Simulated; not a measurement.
# Pulling apart fcc Ir on a (111) plane

A periodic column of 6 atoms of fcc Ir on a (111) plane, 13.4 Å high with a cross-section of 6.49 Å², is opened rigidly by δ between two planes (Ir and Ir) that lie 2.23 Å apart in the crystal; no atom relaxes. E is the energy per area over the closed crystal. It reaches 4.67 J/m² at δ = 3.5 Å and 4.682 J/m² at 7 Å, which is taken as W, the work of separation into unrelaxed faces. Rose's binding relation, made for metals, has E = W·[1 - (1 + t)·exp(-t)] with t = δ/λ, so each row gives a t, and t should be a line through zero in δ. At large t a small error in W moves t much: 1 % in W is about 0.05 at t = 3. Computed with PBE (plane waves to 420 eV, PAW). All rows share a 17×17×3 k mesh and Fermi-Dirac smearing of 0.1 eV (energies taken to zero smearing), without spin polarisation or spin-orbit coupling.

| δ (Å) | t | E (J/m²) |
|---|---|---|
| 0.30 | 0.69 | 0.706 |
| 0.45 | 1.03 | 1.294 |
| 0.60 | 1.38 | 1.883 |
| 0.80 | 1.85 | 2.588 |
| 1.00 | 2.33 | 3.160 |
| 1.70 | ? | ? |

Task: Using a straight line, estimate the missing t at δ = 1.70 from the other rows, showing the fit.

Result: With u = δ - 0.63, the rows have u = -0.33000, -0.18000, -0.03000, 0.17000, 0.37000. Means: u 0, t 1.456. About the means, the sum of products is 0.72210 and the sum of squares of u is 0.30800; the slope is their ratio. Least squares gives t = 1.456 + 2.344·u. Residuals (row less fit): 0.008, -0.004, -0.006, -0.004, 0.007; standard error 0.008 (degrees of freedom: 3). The slope gives λ = 0.43 Å, and the line's value at δ = 0 is -0.02, where the relation has zero. The relation's largest opening stress is W/(e·λ) = 4.682/(2.718 × 0.43) × 10 = 40 GPa; the steepest step between computed openings has 39 GPa. At the withheld row, u = 1.07000, so t = 1.456 + 2.344 × 1.07000 = 3.964. The calculation gives 4.01, 0.046 above the prediction (1.4 % of the range of t in the table). The row lies outside the fitted rows, so this is an extrapolation.

 Openings of 0.15, 1.3, 2.2 and 2.8 Å were run too and aren't shown. Only series are tabulated where E rises all the way to W of 0.6 J/m² or more and the shown t lie near a line through zero, so the table doesn't show how often the relation holds.

In energy, the predicted t means E = 4.682 × [1 - (1 + 3.96)·exp(-3.96)] = 4.24 J/m², against 4.25 J/m² from the run.

Each row is one calculation, so residuals can be the form's limits or numerical noise.
